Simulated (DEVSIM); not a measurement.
Structure: Mo/Ta2O5/p-Si capacitor, at 300 K.

```tsv
layer (left to right)	material	thickness (nm)	Na (cm⁻³)
1	Ta2O5	12.0	-
2	Si	2200	1.4e17
```

Metal gate on the left, work function 4.6 eV. Fixed charge at the semiconductor interface 0 cm⁻² (in units of +e); no interface traps.

This is a model device: material constants are rounded textbook-type values typed into the input, and sizes, dopings and lifetimes were drawn at random. Values at 300 K.

```
parameter      Ta2O5       Si
-------------  -----  -------
gap (eV)         4.4    1.124
affinity (eV)    3.3     4.05
permittivity      24     11.7
Nc (cm⁻³)          -  2.86e19
Nv (cm⁻³)          -   3.1e19
```

Model (solved in DEVSIM): 1D Poisson equation in equilibrium, Boltzmann statistics, complete ionisation; no quantum confinement or tunnelling. Metal contacts follow the ideal Schottky-Mott rule: no Fermi-level pinning, no interface dipoles.

### Question
Tabulate band edges, carrier densities and field at 0.1 V on the gate.

### Answer
Energies count from the Fermi level of the right contact; mesh points crowd at the junctions.

```tsv
x (μm)	Ec (eV)	Ev (eV)	n (cm⁻³)	p (cm⁻³)	field (V/cm)
0.000	1.200	-3.200	< 1e2	< 1e2	66000
0.001261	1.208	-3.192	< 1e2	< 1e2	66000
0.003620	1.224	-3.176	< 1e2	< 1e2	66000
0.007457	1.250	-3.151	< 1e2	< 1e2	66000
0.01080	1.272	-3.128	< 1e2	< 1e2	66000
0.01200	0.530	-0.594	3.6e10	3.2e9	110000
0.01337	0.548	-0.576	1.8e10	6.6e9	130000
0.01807	0.608	-0.516	1.7e9	6.8e10	120000
0.02659	0.706	-0.418	4.0e7	2.9e12	100000
0.04517	0.863	-0.261	92000	1.3e15	65000
0.08565	0.978	-0.146	1100	1.1e17	5500
0.2175	0.984	-0.140	830	1.4e17	≈ 0
0.4611	0.984	-0.140	830	1.4e17	≈ 0
0.9919	0.984	-0.140	830	1.4e17	≈ 0
1.772	0.984	-0.140	830	1.4e17	≈ 0
2.011	0.984	-0.140	830	1.4e17	≈ 0
2.120	0.984	-0.140	830	1.4e17	≈ 0
2.171	0.984	-0.140	830	1.4e17	≈ 0
2.198	0.984	-0.140	830	1.4e17	≈ 0
2.206	0.984	-0.140	830	1.4e17	≈ 0
2.210	0.984	-0.140	830	1.4e17	≈ 0
2.212	0.984	-0.140	830	1.4e17	≈ 0
```
